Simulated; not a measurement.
**Localised support functions against plane waves: amorphous Si, 216 atoms, melt quenched at 10 K/ps, density 0.99 of the crystal's**

Si216, 216 atoms, zone centre alone, PBE, one geometry. Rule: support functions less plane waves on one geometry. Spin-orbit coupling is left out. The plane-wave run converged, but the run with support functions did not reach full convergence, so the differences and the cost ratio are provisional.

```
pair                                           free energy, first less second (meV/atom)  force difference, rms (meV/Å)  largest (meV/Å)                    gaps (eV)  cost of the first against the second (rough)
---------------------------------------------  -----------------------------------------  -----------------------------  ---------------  ---------------------------  --------------------------------------------
support functions, medium against plane waves                                      -0.25                           0.32              1.2  not resolved / not resolved                                             2
```
